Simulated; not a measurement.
BeSe under load (space group I-4m2), the program with PBEsol with spin-orbit coupling, rigid bands. Condition of this run: uniaxial stress zz = 1 GPa (compression positive) (the target of the relaxation). Band gap 2.23 eV, N_c = 6.56e18 cm⁻³ and N_v = 1.14e19 cm⁻³ at 300 K, conductivity masses along x (a = (0.00, 2.57, 2.54) Å; b = (2.57, 0.00, 2.54) Å; c = (2.57, 2.57, 0.00) Å) of 0.279 mₑ (electrons) and 0.594 mₑ (holes). Take k_BT = 0.02585 eV.

Find the intrinsic carrier density and the intrinsic Fermi level.

n_i = √(N_c N_v) exp(−E_g/2k_BT) = 8.65e18 × exp(−43.13) = 1.6e0 cm⁻³. The level lies (k_BT/2) ln(N_v/N_c) = 7 meV from mid-gap (positive towards the conduction band). Each 0.1 eV added to the gap lowers n_i by a factor of 6.9.

What built-in voltage has an abrupt junction with N_A = 1e17 and N_D = 1e17 cm⁻³, all dopants ionised?

V_bi = E_g/e − (k_BT/e) ln(N_c N_v/(N_A N_D)) = 2.23 − 0.02585 × 8.92 = 2.00 V, for the computed gap.

A film of it is 8 nm thick, with its normal along the direction named. Estimate the confinement energies in an infinite well.

ħ²π²/(2m t²) = 0.376 eV·nm²/(m/mₑ × t²) gives 21.1 meV for electrons and 9.89 meV for holes, so the gap would widen to about 2.26 eV. Finite barriers and nonparabolic bands lower this, and with several valleys or bands the heaviest mass along the normal sets the lowest level, not this average.

Rigid bands with the computed gap; masses take one relaxation time for all states.
